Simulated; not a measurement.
Start of a relaxation of wurtzite GaN (0 0 1) on zinc-blende BP (1 1 1) (film strained to the substrate, faces as cut), prepared with a machine-learned potential:

```xyz
22
Lattice="3.2162 0.0000 0.0017 -1.6081 2.7853 0.0424 0.9547 0.2337 29.3323" Properties=species:S:1:pos:R:3 pbc="T T T"
B      0.0157     1.7414     2.9781
B      1.6132     0.7978     5.7208
B      1.6423     2.5395     8.3365
B      0.0651     1.4600    10.8961
B      1.5348     0.5535    13.4223
P      0.4790     1.5377     1.1122
P      1.6361     0.7972     3.7063
P      1.6156     2.6414     6.3824
P      0.0383     1.5930     8.9682
P      1.6826     0.5095    11.5599
Ga     0.3376     0.9085    15.2273
Ga     0.3878     2.6152    17.8811
N      0.3879     0.7791    17.1507
N      0.3843     2.7724    14.6533
Ga     3.6087     0.6675    20.4613
Ga     0.3875     2.4833    23.0903
N      3.6046     0.6362    22.4103
N      0.3925     2.5385    19.8207
Ga     3.5757     0.6182    25.6689
Ga     0.2716     2.4908    28.4093
N      3.5002     0.6404    27.6244
N      0.3640     2.4804    25.0448
```

These are PBE (plane waves to 420 eV, PAW) values and carry that method's errors. No spin–orbit coupling; the runs are not spin-polarised. Its k-point mesh 8×8×1, Fermi–Dirac width 0.05 eV.

Held fixed: cell quantities a, b, gamma; free forces relaxed under 0.04 eV/Å.

What does it relax into, and how much energy is released?

The energy falls by 1.296 eV, and the end has space group P1.

```xyz
22
Lattice="3.2161 0.0007 -0.0278 -1.6079 2.7840 0.0998 0.6854 0.6736 29.9827" Properties=species:S:1:pos:R:3 pbc="T T T"
B     -0.0352     1.7302     3.1558
B      1.6016     0.7178     5.7458
B      1.6236     2.4942     8.4263
B      0.0365     1.4869    11.0409
B      1.6757     0.4713    13.5339
P      0.1361     1.6767     1.2187
P      1.5829     0.7794     3.7746
P      1.6073     2.5537     6.4576
P      0.0211     1.5455     9.0674
P      1.6504     0.5380    11.6803
Ga     0.0881     1.3323    15.7506
Ga     0.1132     3.1019    18.4502
N      0.1070     1.2666    17.7107
N      0.0808     3.2126    15.0576
Ga     3.3530     1.1642    20.9904
Ga     0.1612     2.9370    23.6992
N      3.3712     1.1023    22.9463
N      0.1311     3.0406    20.4044
Ga     3.4027     0.9979    26.2379
Ga     0.1943     2.7801    28.9650
N      3.4133     0.9402    28.1973
N      0.1802     2.8744    25.6565
```
